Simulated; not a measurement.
# Worked example: self-consistent single point of ZnAu (P1, 2 atoms in the cell) in the unnamed code

Method: LDA (PW92), default PAW files made with PBE (plane waves; the unnamed code).

This input was run:

Unnamed-code input:
```yaml
crystal:
  lattice:
    - [3.150050, 0.000000, 0.000000]
    - [0.000000, 3.150050, 0.000000]
    - [0.000000, 0.000000, 3.150050]
  atoms:
    - { symbol: Zn, position_ang: [1.578033, 1.540954, 1.597337] }
    - { symbol: Au, position_ang: [-0.003008, 0.034071, -0.022312] }
kpoints:
  mp_grid: { grid: [7, 7, 7] }
hamiltonian:
  xc: lda
  pseudopotentials: { kind: paw }
scf:
  occupations: { method: cold, width: 0.0037 Ry }
output:
  forces: true
  eigenvalues: true
  stress: true
```

Output, abridged:

```
WARN basis.ecutwfc = 420 eV, the default
Pseudopotentials: kind: paw
Pseudopotential: Zn, paw, valence charge 12
Pseudopotential: Au, paw, valence charge 19
Crystal: 2 atoms, lattice volume = 31.257 Å³
Basis set: ecut = 420 eV, 619 PW (Γ)
Bands: 20, of which v1, the nominal top of the filled ones, is band 16 counted from 1 (15 counted from 0)
Symmetry: 1 space group operations
Space group: P1 (ITA 1), of the structure as read, at distance tolerance 3.2e-5 Å
k-points: 172 of 343 (time reversal used)
PAW frozen core: Zn, regenerated for the run's functional, and the local potential with it
PAW frozen core: Au, regenerated for the run's functional, and the local potential with it
Initial density: superposition of atomic densities (neutral atoms: chi_scale 0, normalization atom), corrected by the library's trained network
Initial wavefunctions: pseudopotential atomic-orbital guess
Eigensolver: davidson
Functional: x = slater, c = lda
SCF iter   1: F=—  HF=-16111.622523 eV  |F-HF|=—  |Δ(HF+E_count)|=         —  Δρ=6.41e-3  dr2=6.10e-3  ethr=1.77e-3  ⟨swp⟩=5.6  Hψ=14658  notcnv=0
all-band conjugate gradients solve this SCF's bands
preconditioner: auto → none
SCF iter   2: F=—  HF=-16111.622092 eV  |F-HF|=—  |Δ(HF+E_count)|=   4.31e-4  S|Δr|=    0.00e0  Δρ=2.61e-3  dr2=1.19e-3  ethr=1.97e-5  ⟨swp⟩=2.0  Hψ=7265  notcnv=0  defer=36
SCF iter   3: F=—  HF=-16111.621957 eV  |F-HF|=—  |Δ(HF+E_count)|=   1.35e-4  S|Δr|=    0.00e0  Δρ=2.10e-3  dr2=8.83e-4  ethr=3.84e-6  ⟨swp⟩=2.0  Hψ=5440  notcnv=0  defer=36
SCF iter   4: F=—  HF=-16111.621702 eV  |F-HF|=—  |Δ(HF+E_count)|=   2.54e-4  S|Δr|=    0.00e0  Δρ=6.41e-4  dr2=4.89e-5  ethr=2.85e-6  ⟨swp⟩=2.0  Hψ=5260  notcnv=0  defer=36
SCF iter   5: F=—  HF=-16111.621685 eV  |F-HF|=—  |Δ(HF+E_count)|=   1.77e-5  S|Δr|=    0.00e0  Δρ=5.45e-5  dr2=4.27e-7  ethr=1.58e-7  ⟨swp⟩=2.5  Hψ=5634  notcnv=0  defer=36
SCF iter   6: F=-16111.621685 eV  HF=-16111.621685 eV  |F-HF|=2.20e-8  |Δ(HF+E_count)|=   7.23e-7  S|Δr|=    0.00e0  Δρ=1.88e-5  dr2=7.78e-8  ethr=3.23e-10  ⟨swp⟩=6.1  Hψ=15256  notcnv=0
SCF 1 converged in 6 iterations: F = -16111.621685 eV  dr2 = 7.78e-8
SCF converged after 6 iterations
Stability not checked (fill_not_monotonic)
Free energy (F): -16111.621685 eV
Harris-Foulkes:  -16111.621685 eV  (|F-HF|=2.20e-8)
Internal energy: -16111.620287 eV  (E = F + TS)
E sigma→0 (E₀):  -16111.621219 eV
Entropy (-TS):   -0.001399 eV (-0.699 meV/atom)
Fermi energy:    16.801799 eV
--- Per-component energies (eV) ---
  E_band       = -181.531756
  E_kinetic    = 736.688711
  E_local      = -3270.128577  (includes V_loc(G=0)·N_el)
  E_nonlocal   = 695.997855
  E_hartree    = 1374.745769
  E_xc         = -362.903476
  E_vxc        = -329.444257  (∫ρ·V_xc dr)
  E_paw        = -11178.837097  (= ΣΔE_a)
  E_vpaw       = -764.120910  (= ΣTr[D̂ρ^β])
  E_aug_tail   = 0.000890  (compensation charges beyond the density's cutoff)
  E_ewald      = -4109.264223
  E_core_change = 2.079859  (= ΣΔE_core)
  E_smearing   = -0.001399  (= −TS)
  E_closure    = -0.000000  (closes the sum)
  Σ components = -16111.621685   (vs F -16111.621685, Δ=0.00e0)
--- Forces (eV/Å), atoms counted from 1 ---
  atom   1  Zn    -0.01721683     0.18824761    -0.12580120
  atom   2  Au     0.01720047    -0.18804199     0.12567425
  max |Σ_I F_I| component: 2.06e-4 eV/Å
--- Stress (GPa, compression-positive) ---
       -7.022861      -0.043093       0.028597
       -0.043093      -7.341797      -0.316489
        0.028597      -0.316489      -7.161609
  P = ⅓ Tr σ = -7.1754 GPa (-71.754 kbar)
  The stress holds the Pulay correction. Without it, at fixed plane waves, as pw.x and ABINIT print it: P = -7.2323 GPa
--- Band table (eV; the first three rows and the last of 172) ---
  k-point 0: bands = ["-89.7028", "-40.9962", "-40.9955", "-40.9944", "5.9520", "8.4364", "8.4434", "9.1003", "9.1106", "9.1124", "11.1773", "11.1883", "12.8820", "12.8826", "12.8884", "21.5056", "21.5157", "21.5308", "25.2085", "28.7380"]
  k-point 1: bands = ["-89.7027", "-41.0030", "-40.9950", "-40.9944", "6.3109", "8.5127", "8.5407", "9.0994", "9.1065", "9.1363", "11.1274", "11.2792", "12.6296", "12.6301", "12.8574", "19.3234", "22.1696", "22.1901", "26.3114", "28.3913"]
  k-point 2: bands = ["-89.7023", "-41.0200", "-40.9937", "-40.9932", "7.3158", "8.6922", "8.7622", "9.0945", "9.1004", "9.1984", "10.9912", "11.4525", "12.1200", "12.1281", "12.7951", "16.3663", "23.9012", "23.9049", "26.9114", "27.6572"]
  k-point 171: bands = ["-89.7016", "-41.0324", "-41.0001", "-40.9984", "8.5680", "8.8608", "8.9075", "8.9899", "9.0978", "9.7422", "10.8449", "11.2708", "11.5839", "12.6154", "12.9133", "14.9108", "22.9501", "24.0778", "25.2453", "26.6222"]
```

The run converged in 6 iterations.

The starting cell comes from a database of computed structures (which also holds hypothetical and non-ambient phases and stackings), without a prior relaxation at this level. Its atoms were displaced at random from the sites of space group no. 221. Spin-orbit coupling is off. With a pressure of about -7 GPa the cell is away from its equilibrium volume at this level. The unnamed code's pressure includes its estimate of the finite-basis (Pulay) stress.
